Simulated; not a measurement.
Starting geometry of a relaxation of a model of amorphous Al12Sb12Te36, as a machine-learned potential (CHGNet) left it. It is a model cell: composition and starting density were chosen by hand, and all elements were melted together.

```yaml
crystal:
  lattice:
    - [12.62280, 0.00000, 0.00000]
    - [0.00000, 12.62280, 0.00000]
    - [0.00000, 0.00000, 12.62280]
  atoms:
    - { symbol: Al, position: [0.40864, 0.96493, 0.73711] }
    - { symbol: Al, position: [0.87164, 0.77750, 0.51252] }
    - { symbol: Al, position: [0.92247, 0.14229, 0.58357] }
    - { symbol: Al, position: [0.88326, 0.49086, 0.01524] }
    - { symbol: Al, position: [0.48498, 0.33048, 0.99013] }
    - { symbol: Al, position: [0.70914, 0.52770, 0.50518] }
    - { symbol: Al, position: [0.31140, 0.68106, 0.57807] }
    - { symbol: Al, position: [0.13581, 0.72727, 0.01470] }
    - { symbol: Al, position: [0.56343, 0.07490, 0.19551] }
    - { symbol: Al, position: [0.99791, 0.29529, 0.27631] }
    - { symbol: Al, position: [0.27906, 0.18783, 0.05362] }
    - { symbol: Al, position: [0.81271, 0.80194, 0.17092] }
    - { symbol: Sb, position: [0.79934, 0.87097, 0.73935] }
    - { symbol: Sb, position: [0.06052, 0.60264, 0.78110] }
    - { symbol: Sb, position: [0.78315, 0.03308, 0.23847] }
    - { symbol: Sb, position: [0.54189, 0.58356, 0.09575] }
    - { symbol: Sb, position: [0.46274, 0.88588, 0.01065] }
    - { symbol: Sb, position: [0.16677, 0.96659, 0.47019] }
    - { symbol: Sb, position: [0.11823, 0.99901, 0.23248] }
    - { symbol: Sb, position: [0.83964, 0.19698, 0.96045] }
    - { symbol: Sb, position: [0.05602, 0.49545, 0.50532] }
    - { symbol: Sb, position: [0.61934, 0.12829, 0.53940] }
    - { symbol: Sb, position: [0.40336, 0.41721, 0.39946] }
    - { symbol: Sb, position: [0.09658, 0.28986, 0.75991] }
    - { symbol: Te, position: [0.37291, 0.88321, 0.54320] }
    - { symbol: Te, position: [0.09374, 0.07611, 0.68302] }
    - { symbol: Te, position: [0.49974, 0.58003, 0.59287] }
    - { symbol: Te, position: [0.33492, 0.70676, 0.08659] }
    - { symbol: Te, position: [0.35136, 0.03489, 0.19259] }
    - { symbol: Te, position: [0.68052, 0.88566, 0.54371] }
    - { symbol: Te, position: [0.35970, 0.35805, 0.15847] }
    - { symbol: Te, position: [0.43620, 0.15803, 0.66343] }
    - { symbol: Te, position: [0.82055, 0.64973, 0.34895] }
    - { symbol: Te, position: [0.27165, 0.66597, 0.78813] }
    - { symbol: Te, position: [0.09200, 0.51999, 0.01154] }
    - { symbol: Te, position: [0.30451, 0.30968, 0.87633] }
    - { symbol: Te, position: [0.09101, 0.48524, 0.28708] }
    - { symbol: Te, position: [0.01535, 0.80844, 0.85836] }
    - { symbol: Te, position: [0.06914, 0.19582, 0.08876] }
    - { symbol: Te, position: [0.08375, 0.74165, 0.53426] }
    - { symbol: Te, position: [0.75919, 0.66024, 0.01833] }
    - { symbol: Te, position: [0.29280, 0.61445, 0.37505] }
    - { symbol: Te, position: [0.56425, 0.84449, 0.81258] }
    - { symbol: Te, position: [0.55662, 0.22834, 0.34125] }
    - { symbol: Te, position: [0.23044, 0.37240, 0.57552] }
    - { symbol: Te, position: [0.60654, 0.53130, 0.31520] }
    - { symbol: Te, position: [0.60697, 0.37002, 0.60619] }
    - { symbol: Te, position: [0.84585, 0.96769, 0.03474] }
    - { symbol: Te, position: [0.89181, 0.31595, 0.46790] }
    - { symbol: Te, position: [0.88875, 0.38988, 0.82678] }
    - { symbol: Te, position: [0.29274, 0.00258, 0.91143] }
    - { symbol: Te, position: [0.15781, 0.18046, 0.37365] }
    - { symbol: Te, position: [0.82364, 0.34441, 0.15346] }
    - { symbol: Te, position: [0.77631, 0.11239, 0.73192] }
    - { symbol: Te, position: [0.59565, 0.15232, 0.99923] }
    - { symbol: Te, position: [0.89732, 0.98636, 0.43818] }
    - { symbol: Te, position: [0.57722, 0.49192, 0.89709] }
    - { symbol: Te, position: [0.61588, 0.86798, 0.24386] }
    - { symbol: Te, position: [0.03190, 0.78771, 0.19060] }
    - { symbol: Te, position: [0.79831, 0.64073, 0.66342] }
```

Method: PBE-D3(BJ), scalar-relativistic without spin-orbit coupling, PAW (unnamed code default set, large-core Te) (plane waves to 420 eV). Sampling: one k-point at (1/4, 1/4, 1/4); Fermi-Dirac width 0.05 eV; no spin polarisation. The cell may change its volume and shape.

Cut-offs for bonds: Al-Al 2.90 Å, Al-Sb 3.12 Å, Al-Te 3.04 Å, Sb-Sb 3.20 Å, Sb-Te 3.40 Å, Te-Te 3.31 Å.

### Question
What does the relaxation do?

### Answer
The energy falls by 149 meV/atom in 70 steps, and the largest force component goes from 0.95 to 0.019 eV/Å. Self-consistency was reached. The volume changes by -3.0 %, to 1950.3 Å³ (the energy change holds a step of up to some meV/atom where a fresh plane-wave basis is taken at the new cell). Stress components of up to 0.1 GPa stay. Mean coordination at one set of cut-offs (metal atoms count anions alone where O, N, F or Cl are present): Al 4.67 to 4.17, Sb 4.58 to 4.25, Te 3.14 to 2.92.

### Question
Which 6 atoms move most, and how (Å, apart from the cell's own change and a common shift)?

### Answer

```csv
atom,dx,dy,dz
Sb20,-1.82,0.53,2.15
Te37,1.42,-0.28,-1.12
Sb19,-0.25,0.13,1.58
Sb18,-0.09,-0.57,1.47
Te53,0.87,0.68,1.10
Te50,-0.99,-0.72,0.83
```
